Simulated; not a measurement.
An unnamed-code run: a single point on ZnGeP2 with a change (biaxial strain +3.58 %, plane normal [001], relaxed out of plane), its geometry relaxed with PBEsol; Kohn–Sham DFT with the HSE06 functional, run in the unnamed code with PAW and 420 eV plane waves, without spin-orbit coupling.

Input:

Unnamed-code input:
```yaml
crystal:
  lattice:
    - [5.6183763873, 0, 0]
    - [0, 5.6183763873, 0]
    - [2.8091881937, -2.8091881937, 5.1716599895]
  atoms:
    - { symbol: Zn, position: [0.25, 0.25, 0.5] }
    - { symbol: Zn, position: [0, 0, 0] }
    - { symbol: Ge, position: [0.75, 0.75, 0.5] }
    - { symbol: Ge, position: [0.5, 0.5, 0] }
    - { symbol: P, position: [0.3795431328, 0.625, 0.75] }
    - { symbol: P, position: [0.8704568672, 0.125, 0.75] }
    - { symbol: P, position: [0.125, 0.3795431328, 0.25] }
    - { symbol: P, position: [0.625, 0.8704568672, 0.25] }
basis: { ecutwfc: 420, ecutrho_ratio: 4, xc_grid: 2, fft_grid_basis: typed }
kpoints: { mp_grid: { grid: [4, 4, 4] } }
hamiltonian:
  xc: hse06
  dispersion: none
  pseudopotentials: { kind: paw }
scf: { occupations: { method: fermi_dirac, width: 0.01 } }
output: { eigenvalues: true, eigenstates: { kpoints: [[0, 0, 0], [0, 0, 0.2], [0.5, -0.5, 0.5], [0, 0, 0.5]] } }
```

Output (explanatory and most iteration lines left out):

```
Pseudopotential: Zn, paw, valence charge 12
Pseudopotential: Ge, paw, valence charge 14
Pseudopotential: P, paw, valence charge 5
Crystal: 8 atoms, lattice volume = 163.249 Å³
Basis set: ecut = 420 eV, 3193 PW (Γ), exchange–correlation on 80×80×90 points (8 copies of the dense FFT grid, shifted against one another)
Bands: 44, of which v1, the nominal top of the filled ones, is band 36 counted from 1 (35 counted from 0)
Symmetry: 8 space group operations
Space group: I-42d (ITA 122), of the structure as read, at distance tolerance 5.5e-5 Å
k-points: 13 of 64 (time reversal used)
Functional: x = pbe(κ = 0.804, μ = 0.2195149727645171), c = pbe(β = 0.06672455060314922), warm-up for x = pbe(κ = 0.804, μ = 0.2195149727645171) + 0.25 (exact …
SCF iter   1: F=—  HF=-18252.480396 eV  |F-HF|=—  |Δ(HF+E_count)|=         —  Δρ=1.31e-3  dr2=1.87e-3  ethr=1.77e-3  ⟨swp⟩=10.8  Hψ=2648  notcnv=0
SCF iter   2: F=—  HF=-18252.480770 eV  |F-HF|=—  |Δ(HF+E_count)|=   3.74e-4  Δρ=7.44e-4  dr2=5.20e-4  ethr=2.60e-6  ⟨swp⟩=7.1  Hψ=2168  notcnv=0  defer=10
SCF 1 stopped early in 3 iterations: F = -18252.480665 eV  dr2 = 3.61e-5
Crystal: 8 atoms, lattice volume = 163.249 Å³
Functional: x = pbe(κ = 0.804, μ = 0.2195149727645171) + 0.25 (exact − pbe) at short range (hse, ω = 0.20786987370883472 Å⁻¹), c = pbe(β = 0.06672455060314922); HSE06 as pw.x's `hse` composes it (authors' and Libxc's form: `xc: wpbeh`)
SCF iter   1: F=—  HF=-18256.279849 eV  |F-HF|=—  |Δ(HF+E_count)|=         —  Δρ=1.78e-2  dr2=2.83e-1  ethr=5.01e-7  ⟨swp⟩=9.9  Hψ=3391  notcnv=0
SCF iter   2: F=—  HF=-18256.201482 eV  |F-HF|=—  |Δ(HF+E_count)|=   7.84e-2  Δρ=4.39e-3  dr2=3.73e-2  ethr=5.01e-7  ⟨swp⟩=5.5  Hψ=2644  notcnv=0  defer=2
SCF 2 stopped early in 6 iterations: F = -18256.211334 eV  dr2 = 1.28e-5
Crystal: 8 atoms, lattice volume = 163.249 Å³
SCF iter   1: F=—  HF=-18256.210836 eV  |F-HF|=—  |Δ(HF+E_count)|=         —  Δρ=6.78e-5  dr2=8.47e-6  ethr=1.17e-6  ⟨swp⟩=5.1  Hψ=1275  notcnv=0
SCF iter   2: F=—  HF=-18256.210836 eV  |F-HF|=—  |Δ(HF+E_count)|=   1.14e-7  Δρ=3.07e-5  dr2=1.37e-6  ethr=8.82e-9  ⟨swp⟩=4.0  Hψ=1703  notcnv=0
SCF 3 converged in 4 iterations: F = -18256.210839 eV  dr2 = 2.44e-8
Free energy (F): -18256.210839 eV
Internal energy: -18256.210839 eV  (E = F + TS)
E sigma→0 (E₀):  -18256.210839 eV
Fermi energy:    7.649623 eV
```

Single points use the geometry relaxed with PBEsol. HSE06 was sampled on its mesh, a few special points and the semilocal edge points, so its gap is an upper bound. Whether these cells are dynamically stable was not tested. The cell was made from ZnGeP$_{2}$ in the chalcopyrite structure (space group I-42d, No. 122) by this change: biaxial strain +3.58 %, plane normal [001], relaxed out of plane.
